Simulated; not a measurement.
# PbSe: response to strain

The parent structure is PbSe in the rock salt structure (space group Fm-3m, No. 225; a = 6.102 Å). Axes: x, y, z lie along the cube axes.

Strains are applied to the cell and any free atomic positions relax.

All numbers come from PBEsol, scalar-relativistic without spin-orbit coupling.

Candidates:
(a) uniaxial strain ε_zz = −0.50 %
(b) uniaxial strain ε_zz = +2.00 %
(c) uniaxial strain ε_zz = +1.50 %

Notes on the quantities. energy relative to the base: free energy F.

**Question.** Order them by energy relative to the base, highest first.

**Answer.** (b) uniaxial strain ε_zz = +2.00 % (+4.5 meV/atom), (c) uniaxial strain ε_zz = +1.50 % (+2.6 meV/atom), (a) uniaxial strain ε_zz = −0.50 % (+0.3 meV/atom)

Stability against distortions was not tested.
